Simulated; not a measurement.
Density of states of AlAs (F-43m) below the valence band maximum, r2SCAN with spin-orbit coupling, rigid bands run with an electronic-structure code; cell volume 45.7 Å³.

(energy from edge (eV), 10⁻³ states/eV/cell): (0.006, 21.1); (0.031, 50.8); (0.056, 76.6); (0.081, 105); (0.106, 135); (0.131, 167); (0.156, 199); (0.181, 231); (0.206, 262); (0.231, 292); (0.256, 322); (0.281, 351); (0.319, 398); (0.344, 426); (0.369, 453); (0.394, 479); (0.419, 503); (0.444, 528); (0.469, 555); (0.494, 581); (0.519, 607); (0.544, 634); (0.569, 662); (0.594, 690)

Task: What effective density of states at 300 K does this give (∫ g(E) exp(−E/k_BT) dE, both spins, divided by the cell's size)?

Result: 2.5e19 cm⁻³, a density-of-states mass of 1.00 mₑ, valleys and band degeneracy included.

Geometry: cell and atoms relaxed with PBEsol.
